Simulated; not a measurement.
System: zinc-blende ZnO (metastable phase). Method: PBEsol (plane waves, PAW).

Settings: plane-wave cutoff 520 eV, 12×12×12 k mesh, Fermi–Dirac smearing 0.01 eV, scalar-relativistic PAW data made under PBE.

The direct gap at Γ against volume; x = 100 ln(V/11.762 Å³). One gap is withheld.

| V (Å³/atom) | x | gap (eV) |
|---|---|---|
| 11.056 | -6.19 | ? |
| 11.292 | -4.08 | 0.656 |
| 11.527 | -2.02 | 0.630 |
| 11.762 | 0.00 | 0.603 |
| 11.997 | 1.98 | 0.577 |
| 12.233 | 3.93 | 0.551 |
| 12.468 | 5.83 | 0.525 |

Problem. Fit a straight line to the rows shown, give the volume deformation potential and predict the withheld gap.

Solution. Means of the 6 rows: x̄ = 0.940, ȳ = 0.5903 eV. Σ(x − x̄)(y − ȳ) = -0.9099 and Σ(x − x̄)² = 68.779, so the slope is -0.0132 eV per unit of x, and dE_g/d ln V = -1.3 eV. At x = -6.19: 0.5903 + (-0.0132) × (-6.19 − (0.940)) = 0.684 eV. The run gives 0.683 eV, 0.001 eV below the line.

Measured, for comparison: band gap 3.27 eV (temperature not stated, no zero-point or thermal correction, thin film (phase not grown in bulk); the source names no primary; as tabulated in Aras and Kılıç (2014), arXiv:1312.4272). Computed less measured: band gap -2.67 eV.
